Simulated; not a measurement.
# MgTe: point defects

Consider a 16-atom supercell of MgTe in the zinc blende structure (space group F-43m, No. 216; a = 6.509 Å) at its relaxed geometry.

One neutral defect a cell, atoms relaxed at fixed cell.

The values are results of DFT with PBE, PAW potentials and a 420 eV plane-wave cutoff, spin-orbit coupling left out, earlier PAW set, not measurements.

```json
[
 {"variant": "perfect supercell", "pressure": "0.0 GPa", "largest displacement of a host atom from its site in the perfect cell": "–"},
 {"variant": "H interstitial (started 2.82 Å from the nearest host atom), symmetric start", "pressure": "0.1 GPa", "largest displacement of a host atom from its site in the perfect cell": "0.01 Å"},
 {"variant": "Te vacancy", "pressure": "-1.3 GPa", "largest displacement of a host atom from its site in the perfect cell": "0.21 Å"},
 {"variant": "Mg on a Te site (antisite)", "pressure": "0.8 GPa", "largest displacement of a host atom from its site in the perfect cell": "0.13 Å"},
 {"variant": "Sb on a Te site", "pressure": "0.2 GPa", "largest displacement of a host atom from its site in the perfect cell": "0.01 Å"}
]
```

The magnetic state is the one reached from the starting moments; the real material's order can differ, and small cells can't hold many antiferromagnetic ones. In so small a cell the defect repeats every few ångströms: this is an ordered compound, not a dilute defect. The mesh was chosen for an insulator and is coarse for the gapless case. Defects with a symmetric start kept the site's symmetry and may sit on a saddle; the others started slightly shaken. Starting moments died away, wholly or in part, for Te vacancy and Mg on a Te site (antisite); another magnetic solution may exist.
